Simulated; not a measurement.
Consider SiC (space group P6_3mc, No. 186; a = 3.094 Å, c = 10.129 Å). Axes: x lies along a and z along c of the hexagonal cell.

All numbers come from PBE (PAW; 420 eV plane waves; without spin-orbit coupling).

One thing is altered: tensor shear ε_xz = +1.60 % (engineering shear γ = 0.0320); the atoms relax in the strained cell.

Problem. Predict the stress tensor and what it implies for the stiffness.

Solution. Stress of the strained cell less that of the base (GPa, compression positive):
```
  -0.10    0.00   -5.03
   0.00    0.07    0.00
  -5.03    0.00    0.13
```

Then −Δσ/γ with γ = 2ε = 0.0320 gives secant stiffness values (nonlinear terms included at this strain): C55 ≈ 157 GPa.

As a check, the harmonic strain energy −½ V₀ Δσ:ε is 5.3 meV/atom; the computed energy rise is 5.3 meV/atom.

Whether these cells are dynamically stable was not tested.
